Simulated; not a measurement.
The reference is KTaO₃ in the cubic perovskite structure (space group Pm-3m, No. 221; a = 3.9853 Å). Axes: x, y, z lie along the cube axes.

The values are results of PBEsol, no spin-orbit coupling, not measurements.

Base values:

The smallest direct gap is 2.75 eV. The shortest interatomic distance is 1.993 Å.

Perturbation: the cell is stretched by 2.40 % along z with no lateral relaxation; the atoms keep the symmetry of the strained cell (P4/mmm), which allows no polar, off-centre shift of Ta.

Q: How does this affect the smallest direct gap and shortest interatomic distance?

A: The smallest direct gap shrinks by 0.07 eV, from 2.75 eV to 2.68 eV; the shortest interatomic distance stays 1.993 Å.

Spin-orbit coupling, missing from the scalar runs, can matter with Ta. Stability against distortions was not tested.
